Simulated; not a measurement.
Adsorption energy and surface dipole of H on monolayer hBN, one in a 3x3 cell, started at the site 'top B', worked from the runs' numbers; total energies count from the potentials' own zero.

Method: RPBE, at the PBE geometry (plane waves to 420 eV, PAW).

Model: 19-atom slab, 3x3x1 mesh, Fermi-Dirac 0.01 eV, dipole correction, single point; no symmetry held, on the structure that PBE left; spin-polarised, ending with about 1.0 μB a cell; orders that need a larger cell were not tried, no spin-orbit, no U, no dispersion correction. At the end it is bonded to B. In PBE it is, or lies within 0.03 eV of, the lowest of the starts that converged; the order may differ at this level.

| quantity | value |
|---|---|
| slab with the adsorbate | -4919.225 eV |
| clean slab, same cell and mesh | -4905.571 eV |
| reference, ½ H2(g) | -16.036 eV |
| area of the cell | 49.18 Å² |
| change of the step from the bottom to the top vacuum level | -0.028 eV |

Problem. What is the adsorption energy against this reference?

Solution. E(slab + adsorbate) − E(slab) − E(reference) = 2.38 eV, so in this state the adsorbate is less stable than in the reference, at a coverage of 2.03 a nm².
